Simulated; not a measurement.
Levels about the gap of amorphous Ti20O43B2 (65 atoms in a cell of 798 Å³, 3.47 g/cm³; zone centre alone, so wide bands show as single levels with stretches between that a denser mesh fills), at the geometry that PBE relaxed, where it gives 2.6 GPa on a denser mesh. The participation number counts the atoms over which a state spreads; weights are charges in smoothed Voronoi cells. The levels come from a single point, so bond lengths are those of that geometry. Method of the levels: PBE, scalar-relativistic without spin-orbit coupling. Sampling: the zone centre alone; Fermi-Dirac width 0.02 eV; no spin polarisation. At PBE the levels at both edges of the gap spread over some ten or more atoms, so none is a defect state bound to one atom.

The cell was made by melting and quenching with the CHGNet potential and then relaxed with DFT. O atoms were pushed apart under 1.9 Å during the dynamics, to hinder bonds among them. The hot cell started wider than the set density and was brought back towards it in steps. It is the lowest in DFT energy of 2 quenches. It is a model cell: composition and starting density were chosen by hand, and all elements were melted together. No dispersion term was used. Its density started from a set value of 3.47 and ended at 3.47 g/cm³. The quench (nominally 300 K/ps over its main leg) was far faster than any real one, so the model tends to hold more defects than a real film. A cell of this size samples the disorder only roughly. The volume was held where the preparation left it and the shape relaxed, at a PBE pressure of 2.6 GPa. Stress components on the final sampling reach 2.7 GPa.

```
E - E(highest filled), eV  filling  participation number        largest on  weight O  weight Ti  weight B
-------------------------  -------  --------------------  ----------------  --------  ---------  --------
-0.33                       filled                  18.1   O, 3 neighbours      0.91       0.08      0.00
-0.25                       filled                  26.6   O, 2 neighbours      0.93       0.07      0.01
-0.22                       filled                  15.4   O, 2 neighbours      0.92       0.07      0.01
-0.18                       filled                  20.8   O, 2 neighbours      0.92       0.07      0.01
-0.08                       filled                  12.1   O, 3 neighbours      0.93       0.07      0.00
-0.03                       filled                  25.6   O, 3 neighbours      0.93       0.07      0.00
0.00                        filled                  11.5   O, 3 neighbours      0.91       0.09      0.00
2.78                         empty                  12.9  Ti, 6 neighbours      0.20       0.80      0.00
2.85                         empty                  11.6  Ti, 6 neighbours      0.21       0.78      0.01
2.86                         empty                  16.6  Ti, 6 neighbours      0.18       0.82      0.00
2.95                         empty                  20.7  Ti, 4 neighbours      0.17       0.82      0.00
2.96                         empty                  22.4  Ti, 6 neighbours      0.19       0.80      0.00
3.00                         empty                  12.4  Ti, 6 neighbours      0.18       0.81      0.00
3.07                         empty                  15.3  Ti, 5 neighbours      0.19       0.81      0.00
```

The least spread among these, by a small margin, is the filled level at 0.00 eV, over 11.5 atoms. Its largest weight is on an O atom, which has 3 neighbours (Ti 1.83 Å, Ti 2.06 Å, Ti 2.26 Å).
